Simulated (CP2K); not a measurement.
## One base run on SrO (Fm-3m, 2 atoms in the cell) and variants with one or two settings moved

```yaml
crystal:
  lattice:
    - [3.68033, 0.00000, 0.00000]
    - [1.84017, 3.18726, 0.00000]
    - [1.84017, 1.06242, 3.00498]
  atoms:
    - { symbol: Sr, position: [0.50000, 0.50000, 0.50000] }
    - { symbol: O, position: [0.00000, 0.00000, 0.00000] }
```

Base run A: CP2K with PBE, GPW, DZVP-MOLOPT-SR-GTH basis, GTH-PBE potentials (GTH_POTENTIALS), self-consistent single point.

Its settings: CUTOFF = 500 Ry; REL_CUTOFF = 60 Ry; SMEAR/METHOD = FERMI_DIRAC; ELECTRONIC_TEMPERATURE = 232.09 K; KPOINTS/SCHEME = MONKHORST-PACK 11 11 11; XC_FUNCTIONAL = PBE; Sr/BASIS_SET = DZVP-MOLOPT-SR-GTH; Sr/POTENTIAL = GTH-PBE-q10; O/BASIS_SET = DZVP-MOLOPT-SR-GTH; O/POTENTIAL = GTH-PBE-q6; METHOD = GPW; EPS_DEFAULT = 1e-10; NGRIDS = 5; SCF_GUESS = ATOMIC; EPS_SCF = 1e-06; MAX_SCF = 100; ADDED_MOS = 4; MIXING/METHOD = BROYDEN_MIXING; MIXING/ALPHA = 0.2; MIXING/NBUFFER = 10.

The starting cell comes from a database of computed structures (which also holds hypothetical and non-ambient phases and stackings), without a prior relaxation at this level. Its lattice was rescaled by a random factor within 2.5 % of one. Values carry the incompleteness of an atom-centred basis.

ΔF is the free energy per atom less that of run A. A dash stands where there is no value to compare (another energy zero or no entropy term, no result, no spin, no clean gap, or a mesh too coarse for one). Absolute energies have different zeros for different potentials, functionals, Hubbard and dispersion terms and are not compared across them.

Runs:
- B: 2 x 2 x 2 supercell, mesh divided and rounded up; ADDED_MOS: 4 → 21; KPOINTS/SCHEME: MONKHORST-PACK 11 11 11 → MONKHORST-PACK 6 6 6; GAMMA_CENTERED: default → T
- C: KPOINTS/SCHEME: MONKHORST-PACK 11 11 11 → MONKHORST-PACK 10 10 10
- D: PAIR_POTENTIAL/TYPE: default → DFTD3(BJ); REFERENCE_FUNCTIONAL: default → PBE; R_CUTOFF: default → 15 angstrom [PBE-D3(BJ)]
- E: CUTOFF: 500 Ry → 650 Ry
- F: Sr/BASIS_SET: DZVP-MOLOPT-SR-GTH → DZVP-MOLOPT-PBE-GTH-q10; O/BASIS_SET: DZVP-MOLOPT-SR-GTH → DZVP-MOLOPT-PBE-GTH-q6; GTH-PBE potentials taken from POTENTIAL_UZH instead of GTH_POTENTIALS
- G: MIXING/ALPHA: 0.2 → 0.8
- H: CHOLESKY: default → INVERSE
- I: XC_FUNCTIONAL: PBE → GGA_X_WC + GGA_C_PBE [Wu-Cohen GGA]

```tsv
run	ΔF (meV/atom)	pressure (GPa)	gap on the mesh (eV)	k-points	valence electrons
A	0.00	0.45	3.477	666	16
B	-0.43	0.46	3.431	112	128
C	0.00	0.45	3.542	500	16
D	–	-1.77	3.477	666	16
E	0.19	0.44	3.477	666	16
F	–	1.29	3.450	666	16
G	0.00	0.45	3.477	666	16
H	0.00	0.45	3.477	666	16
I	–	-2.87	3.420	666	16
```

Run B against A: The free energy hardly moves (within 1 meV/atom), the pressure moves little (0.45 to 0.46 GPa) and the gap on the mesh goes from 3.477 to 3.431 eV, since the two meshes sample different k-points; the supercell itself doesn't change the crystal's gap.

Run I against A: The pressure goes from 0.45 to -2.87 GPa and the gap on the mesh goes from 3.477 to 3.420 eV.
